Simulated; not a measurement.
**L1₀ (CuAu-type) FePd: formation enthalpy by level of theory**

No measured value is used here.

```json
[
 {"level (code)": "LDA", "value (eV/atom)": "0.010"},
 {"level (code)": "PBE", "value (eV/atom)": "-0.056"},
 {"level (code)": "PBE-D3(BJ)", "value (eV/atom)": "-0.032"},
 {"level (code)": "r²SCAN", "value (eV/atom)": "-0.124"},
 {"level (code)": "r²SCANh", "value (eV/atom)": "-0.232"}
]
```

Spin-polarised runs: LDA (parallel moments), PBE (parallel moments), PBE-D3(BJ) (parallel moments), r²SCAN (parallel moments), r²SCANh (parallel moments). The enthalpies are relative to ferromagnetic bcc Fe and to fcc Pd run without spin polarisation. r²SCAN and r²SCANh can favour a ferromagnetic Pd, which would make their enthalpies less negative. Each level is taken at its own relaxed cell. Cutoffs and k meshes differ between the levels. The program's density-functional and Hartree–Fock values are scalar-relativistic unless marked +SOC, with PAW data made under PBE.

The program is an electronic-structure code.
